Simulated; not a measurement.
The reference is MgTe in the zinc blende structure (space group F-43m, No. 216; a = 6.5094 Å). Axes: x, y, z lie along the cube axes.

The values are results of an electronic-structure code, PBE, PAW, cutoff 420 eV, no SOC, not measurements.

It is then changed as follows: the cell is stretched by 1.50 % along z with no lateral relaxation; the atoms relax in the strained cell.

Q: Predict the stress tensor and what it implies for the stiffness.

A: Stress of the strained cell less that of the base (GPa, compression positive):
```
  -0.41    0.00    0.00
   0.00   -0.41    0.00
   0.00    0.00   -0.65
```

Then −Δσ_ii/ε with ε = 0.0150 gives secant stiffness values (nonlinear terms included at this strain): C33 ≈ 44 GPa, C13 ≈ 27 GPa and C23 ≈ 27 GPa.

No phonon test of stability was made.
